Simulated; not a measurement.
What C → Pb does to Ti2GaC

The reference is Ti2GaC (space group P6_3/mmc, No. 194; a = 3.045 Å, c = 13.292 Å; a cell from a computed database, its experimental status unchecked).

Perturbation: Pb takes the place of C on all its sites; the structure is relaxed again.

Calculations: plane-wave PAW DFT at the PBEsol level (unnamed code 420 eV), spin-orbit coupling left out. k-mesh 17×17×3 (Γ-centred); smearing 0.05 eV (Fermi–Dirac), for the changed cell.

```json
{
 "volume_per_atom": "18.63 Å³ (base 13.34 Å³)",
 "c/a ratio": "5.630 (base 4.366)",
 "space_group": "P6_3/mmc (No. 194) (base P6_3/mmc (No. 194))",
 "shortest_interatomic_distance": "2.711 Å (base 2.092 Å)",
 "band_gap": "zero (base zero)"
}
```

Final structure:

```
Ti2GaPb
1.0
    3.12689     0.00000     0.00000
   -1.56345     2.70797     0.00000
    0.00000     0.00000    17.60579
Ti Ga Pb
4 2 2
Direct
  0.33333   0.66667   0.13512
  0.66667   0.33333   0.86488
  0.66667   0.33333   0.63512
  0.33333   0.66667   0.36488
  0.33333   0.66667   0.75000
  0.66667   0.33333   0.25000
  0.00000   0.00000   0.50000
  0.00000   0.00000   0.00000
```

Whether these cells are dynamically stable was not tested. As relaxed here, Ti2GaPb is a hypothetical phase, not in the database extracts checked. All final runs are without spin polarisation. Ti2GaPb changed shape or symmetry markedly on relaxing and may have left the parent's structure type. Ti2GaPb has a high density of states at the Fermi level and may be magnetic at this level.
